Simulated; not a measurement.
Consider HfN in the rock salt structure (space group Fm-3m, No. 225; a = 4.548 Å; relaxed with 0.1 eV smearing). Axes: x, y, z lie along the cube axes.

The values are results of PBE, PAW, 420 eV (no spin-orbit coupling), not measurements.

Now apply this change: the cell is stretched by 2.50 % along z with no lateral relaxation; the atoms relax in the strained cell.

Q: Predict the stress tensor and what it implies for the stiffness.

A: Stress of the strained cell less that of the base (GPa, compression positive):
```
   -2.6     0.0     0.0
    0.0    -2.6     0.0
    0.0     0.0   -12.3
```

Then −Δσ_ii/ε with ε = 0.0250 gives secant stiffness values (nonlinear terms included at this strain): C33 ≈ 491 GPa, C13 ≈ 104 GPa and C23 ≈ 104 GPa.

As a check, the harmonic strain energy −½ V₀ Δσ:ε is 11 meV/atom; the computed energy rise is 12 meV/atom.

Whether these cells are dynamically stable was not tested. The final runs are not spin-polarised.
